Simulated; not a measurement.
Starting geometry of a relaxation of a model of amorphous Hf20Si20O62N12, as a machine-learned potential (CHGNet) left it. It is a model cell: composition and starting density were chosen by hand, and all elements were melted together.

```yaml
crystal:
  lattice:
    - [11.38519, 0.00000, 0.00000]
    - [0.00000, 11.38519, 0.00000]
    - [0.00000, 0.00000, 11.38519]
  atoms:
    - { symbol: Hf, position: [0.06084, 0.78622, 0.44895] }
    - { symbol: Hf, position: [0.75600, 0.08557, 0.32376] }
    - { symbol: Hf, position: [0.89864, 0.34249, 0.20251] }
    - { symbol: Hf, position: [0.01826, 0.04091, 0.24003] }
    - { symbol: Hf, position: [0.86738, 0.98246, 0.97698] }
    - { symbol: Hf, position: [0.39236, 0.83586, 0.09220] }
    - { symbol: Hf, position: [0.50751, 0.32232, 0.30374] }
    - { symbol: Hf, position: [0.14852, 0.11365, 0.74599] }
    - { symbol: Hf, position: [0.00585, 0.21837, 0.46883] }
    - { symbol: Hf, position: [0.75873, 0.75947, 0.37477] }
    - { symbol: Hf, position: [0.78827, 0.42585, 0.46504] }
    - { symbol: Hf, position: [0.57059, 0.01042, 0.89607] }
    - { symbol: Hf, position: [0.19672, 0.34079, 0.16024] }
    - { symbol: Hf, position: [0.99446, 0.55004, 0.00121] }
    - { symbol: Hf, position: [0.52846, 0.35054, 0.59489] }
    - { symbol: Hf, position: [0.33563, 0.08020, 0.22489] }
    - { symbol: Hf, position: [0.70647, 0.61543, 0.65704] }
    - { symbol: Hf, position: [0.42547, 0.58663, 0.68369] }
    - { symbol: Hf, position: [0.41015, 0.31090, 0.90718] }
    - { symbol: Hf, position: [0.00775, 0.77270, 0.75800] }
    - { symbol: Si, position: [0.52575, 0.88544, 0.37149] }
    - { symbol: Si, position: [0.41303, 0.11203, 0.71381] }
    - { symbol: Si, position: [0.98702, 0.58671, 0.27004] }
    - { symbol: Si, position: [0.48329, 0.60260, 0.38556] }
    - { symbol: Si, position: [0.30259, 0.97037, 0.49686] }
    - { symbol: Si, position: [0.42915, 0.54212, 0.14959] }
    - { symbol: Si, position: [0.16166, 0.54624, 0.65488] }
    - { symbol: Si, position: [0.64310, 0.22246, 0.09243] }
    - { symbol: Si, position: [0.74877, 0.88812, 0.70246] }
    - { symbol: Si, position: [0.94187, 0.48371, 0.73792] }
    - { symbol: Si, position: [0.48653, 0.87496, 0.63434] }
    - { symbol: Si, position: [0.51635, 0.62515, 0.92776] }
    - { symbol: Si, position: [0.23897, 0.66905, 0.88768] }
    - { symbol: Si, position: [0.07720, 0.81942, 0.14866] }
    - { symbol: Si, position: [0.74384, 0.70901, 0.07219] }
    - { symbol: Si, position: [0.18184, 0.98575, 0.03200] }
    - { symbol: Si, position: [0.93174, 0.97925, 0.54663] }
    - { symbol: Si, position: [0.24179, 0.54893, 0.31085] }
    - { symbol: Si, position: [0.25833, 0.36305, 0.48707] }
    - { symbol: Si, position: [0.94839, 0.27572, 0.89094] }
    - { symbol: O, position: [0.92832, 0.68944, 0.35653] }
    - { symbol: O, position: [0.62332, 0.34444, 0.43389] }
    - { symbol: O, position: [0.01427, 0.68461, 0.14469] }
    - { symbol: O, position: [0.86506, 0.53463, 0.62762] }
    - { symbol: O, position: [0.09973, 0.66122, 0.60110] }
    - { symbol: O, position: [0.16897, 0.77628, 0.82942] }
    - { symbol: O, position: [0.97932, 0.35902, 0.00956] }
    - { symbol: O, position: [0.84874, 0.05706, 0.18280] }
    - { symbol: O, position: [0.25677, 0.58007, 0.76499] }
    - { symbol: O, position: [0.49766, 0.18530, 0.62242] }
    - { symbol: O, position: [0.72945, 0.71109, 0.21467] }
    - { symbol: O, position: [0.52145, 0.28913, 0.05375] }
    - { symbol: O, position: [0.94614, 0.90408, 0.84524] }
    - { symbol: O, position: [0.44257, 0.92121, 0.25392] }
    - { symbol: O, position: [0.51615, 0.88555, 0.98934] }
    - { symbol: O, position: [0.33707, 0.01604, 0.05648] }
    - { symbol: O, position: [0.16840, 0.02831, 0.89560] }
    - { symbol: O, position: [0.04552, 0.24338, 0.27299] }
    - { symbol: O, position: [0.60833, 0.18325, 0.23569] }
    - { symbol: O, position: [0.71995, 0.95032, 0.82782] }
    - { symbol: O, position: [0.88623, 0.85564, 0.46533] }
    - { symbol: O, position: [0.39678, 0.33460, 0.45798] }
    - { symbol: O, position: [0.16913, 0.09642, 0.14743] }
    - { symbol: O, position: [0.88445, 0.15543, 0.92812] }
    - { symbol: O, position: [0.83233, 0.60142, 0.03680] }
    - { symbol: O, position: [0.34583, 0.25456, 0.23886] }
    - { symbol: O, position: [0.46702, 0.50681, 0.00840] }
    - { symbol: O, position: [0.41073, 0.75460, 0.65437] }
    - { symbol: O, position: [0.71995, 0.61663, 0.48020] }
    - { symbol: O, position: [0.67445, 0.43630, 0.63433] }
    - { symbol: O, position: [0.54388, 0.73546, 0.37749] }
    - { symbol: O, position: [0.66804, 0.10196, 0.02020] }
    - { symbol: O, position: [0.44099, 0.40551, 0.74799] }
    - { symbol: O, position: [0.38181, 0.69804, 0.92134] }
    - { symbol: O, position: [0.12104, 0.62235, 0.33526] }
    - { symbol: O, position: [0.81141, 0.99245, 0.62787] }
    - { symbol: O, position: [0.81605, 0.75910, 0.71045] }
    - { symbol: O, position: [0.06688, 0.24277, 0.81807] }
    - { symbol: O, position: [0.02481, 0.87970, 0.61048] }
    - { symbol: O, position: [0.62928, 0.83045, 0.63538] }
    - { symbol: O, position: [0.26611, 0.47937, 0.57680] }
    - { symbol: O, position: [0.49817, 0.54877, 0.52253] }
    - { symbol: O, position: [0.17302, 0.26082, 0.52990] }
    - { symbol: O, position: [0.87888, 0.37353, 0.80686] }
    - { symbol: O, position: [0.20227, 0.41807, 0.36645] }
    - { symbol: O, position: [0.04959, 0.46889, 0.17659] }
    - { symbol: O, position: [0.61649, 0.67700, 0.01160] }
    - { symbol: O, position: [0.33947, 0.62385, 0.38254] }
    - { symbol: O, position: [0.90047, 0.32354, 0.54411] }
    - { symbol: O, position: [0.75150, 0.31344, 0.10934] }
    - { symbol: O, position: [0.81884, 0.26041, 0.34308] }
    - { symbol: O, position: [0.28932, 0.04891, 0.62210] }
    - { symbol: O, position: [0.16980, 0.58832, 0.97893] }
    - { symbol: O, position: [0.49308, 0.16725, 0.85340] }
    - { symbol: O, position: [0.42904, 0.68276, 0.15870] }
    - { symbol: O, position: [0.02112, 0.09800, 0.60633] }
    - { symbol: O, position: [0.27528, 0.05778, 0.38443] }
    - { symbol: O, position: [0.21826, 0.85834, 0.48550] }
    - { symbol: O, position: [0.07148, 0.44223, 0.68573] }
    - { symbol: O, position: [0.78385, 0.83997, 0.03345] }
    - { symbol: O, position: [0.30577, 0.20007, 0.77098] }
    - { symbol: O, position: [0.26729, 0.31316, 0.00764] }
    - { symbol: N, position: [0.66664, 0.93004, 0.36081] }
    - { symbol: N, position: [0.02268, 0.94428, 0.07311] }
    - { symbol: N, position: [0.97597, 0.59850, 0.82790] }
    - { symbol: N, position: [0.92280, 0.06337, 0.41352] }
    - { symbol: N, position: [0.51403, 0.50194, 0.27261] }
    - { symbol: N, position: [0.07088, 0.87599, 0.28827] }
    - { symbol: N, position: [0.21087, 0.83639, 0.08019] }
    - { symbol: N, position: [0.56696, 0.61036, 0.78850] }
    - { symbol: N, position: [0.45043, 0.92823, 0.49550] }
    - { symbol: N, position: [0.87873, 0.48235, 0.31191] }
    - { symbol: N, position: [0.29058, 0.49602, 0.18129] }
    - { symbol: N, position: [0.47351, 0.97602, 0.74120] }
```

Computed with PBE, scalar-relativistic without spin-orbit coupling (plane waves to 420 eV, PAW). Sampling: the zone centre alone; Fermi-Dirac width 0.02 eV; no spin polarisation. The cell may change its volume and shape.

Neighbours within Hf-Hf 3.34 Å, Hf-Si 2.89 Å, Hf-O 2.84 Å, Hf-N 2.66 Å, Si-Si 2.60 Å, Si-O 2.00 Å, Si-N 2.02 Å, O-O 1.58 Å, O-N 1.64 Å, N-N 1.70 Å count as bonded. Two cations that share two anions don't count as bonded, nor two that share one unless they lie closer than Hf-Hf 3.25 Å, Hf-Si 2.81 Å, Si-Si 2.38 Å.

Problem. What does the relaxation do?

Solution. The energy falls by 36 meV/atom in 37 steps, and the largest force component goes from 1.01 to 0.025 eV/Å. Self-consistency was reached. The volume changes by +1.8 %, to 1502.7 Å³ (the energy change holds a step of up to some meV/atom where a fresh plane-wave basis is taken at the new cell). Stress components of up to 0.1 GPa stay. Mean coordination at one set of cut-offs (metal atoms count anions alone where O, N, F or Cl are present): Hf 5.95 to 5.95, Si 4.20 to 4.05, O 2.66 to 2.60, N 3.17 to 3.25.

Problem. Which 12 atoms move most, and how (Å, apart from the cell's own change and a common shift)?

Solution. 
| atom | dx | dy | dz |
|---|---|---|---|
| O86 | -1.18 | 0.24 | -0.11 |
| N112 | 0.41 | -0.74 | 0.77 |
| O47 | 0.71 | -0.69 | 0.56 |
| O84 | 0.62 | 0.26 | 0.81 |
| O56 | 1.00 | 0.20 | -0.05 |
| O43 | 0.13 | 0.50 | -0.85 |
| O89 | -0.29 | -0.71 | 0.57 |
| Hf11 | -0.01 | -0.61 | 0.53 |
| O69 | -0.07 | 0.46 | 0.63 |
| Si23 | -0.31 | -0.53 | 0.42 |
| O55 | -0.25 | -0.28 | -0.60 |
| Si22 | 0.50 | 0.50 | 0.05 |
